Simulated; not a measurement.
A working input for MnFeSn₄ (I422, 6 atoms in the cell) (DFT, PBEsol, plane waves, PAW files made with PBE):

Input:
```yaml
# MnFeSn4
crystal:
  lattice:
    - [-3.401914, 3.401914, 2.728259]
    - [3.401914, -3.401914, 2.728259]
    - [3.401914, 3.401914, -2.728259]
  atoms:
    - { symbol: Mn, position: [0.500000, 0.500000, 0.000000], spin: 4.0 }
    - { symbol: Fe, position: [0.000000, 0.000000, 0.000000], spin: 4.0 }
    - { symbol: Sn, position: [0.912970, 0.412970, 0.825940] }
    - { symbol: Sn, position: [0.412970, 0.587030, 0.500000] }
    - { symbol: Sn, position: [0.587030, 0.087030, 0.174060] }
    - { symbol: Sn, position: [0.087030, 0.912970, 0.500000] }
kpoints:
  mp_grid: { grid: [5, 5, 5] }
hamiltonian:
  xc: pbesol
  pseudopotentials: { paw: { folder: ./paw }, kind: paw }
magnetization:
  spin_polarized: true
scf:
  occupations: { method: cold, width: 0.1 eV }
output:
  forces: true
  eigenvalues: true
  stress: true
```

The run converged in 21 iterations: free energy E − TS (on the zero of these files) -32116.7642 eV; Fermi level (on the code's own zero) 12.76 eV; pressure -8.78 GPa; largest force (vector length) 0.062 eV/Å; size of the cell's spin moment 4.19 μB. Each of these slips is then made, one at a time:

(1)
```diff
-    - [-3.401914, 3.401914, 2.728259]
-    - [3.401914, -3.401914, 2.728259]
-    - [3.401914, 3.401914, -2.728259]
+    - [-1.800215, 1.800215, 1.443732]
+    - [1.800215, -1.800215, 1.443732]
+    - [1.800215, 1.800215, -1.443732]
```

(2)
```diff
-    - { symbol: Mn, position: [0.500000, 0.500000, 0.000000], spin: 4.0 }
-    - { symbol: Fe, position: [0.000000, 0.000000, 0.000000], spin: 4.0 }
+    - { symbol: Mn, position: [0.500000, 0.500000, 0.000000] }
+    - { symbol: Fe, position: [0.000000, 0.000000, 0.000000] }
-magnetization:
-  spin_polarized: true
```

Problem. Predict the outcome of each change.

Solution. 
(1) Cell lengths in the wrong unit (bohr against Å). The run ended without a result after 15 iterations.
```
refused after 15 iterations: one_centre_occupation = 2.04e0 (threshold 2.00e0); read on the Sn atom at site 3 (counted from 0) [...]. The loop had accepted its state. The figure is how many electrons the atom's PAW partial-wave expansion lays in one spin orbital inside its sphere. Of a state that the partial waves describe, [...]
```

(2) No spin polarisation for a cell with magnetic atoms. The run converged in 12 iterations without an error; against the sound input the free energy rises by 164 meV/atom, the pressure goes from -8.78 to -13.40 GPa, the largest force goes from 0.062 to 0.120 eV/Å and the net moment of 0.70 μB/atom is absent without spin.

The starting cell comes from a database of computed structures (which also holds hypothetical and non-ambient phases and stackings), without a prior relaxation at this level. Its lattice was rescaled by a random factor within 2.5 % of one. The magnetic order is the one reached from the typed start; others were not searched systematically. In the base run, with a pressure of about -9 GPa the cell is away from its equilibrium volume at this level. The program's pressure includes its estimate of the finite-basis (Pulay) stress.

Left out of this page: 3 runs of the series outside the window shown, repeating another row's setting, or not comparable; 2 runs of the series stopped by limits of time or memory.
